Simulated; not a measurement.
For zinc-blende BaS (model structure), LDA (plane waves, PAW) gives:

```
Property                        Value
---------------------  --------------
lattice parameter a           6.867 Å
enthalpy of formation  -1.873 eV/atom
```

Task: What does PBE (PAW) give for the same quantities?

Result: 
- lattice constant a: 7.037 Å (increases by 2.5 %)
- formation enthalpy: -1.904 eV/atom (moves by -0.031 eV/atom)

Changes are worked out from the printed values.

Unless a cell is named, each level is at its own relaxed cell (LDA 40.47, PBE 43.56 Å³/atom).

The program's density-functional and Hartree–Fock values are scalar-relativistic unless marked +SOC, with PAW data made under PBE.

A model structure was made by putting elements into a prototype or built by hand; it is no filed structure, need not be a known phase, and can be a saddle point held by its symmetry.
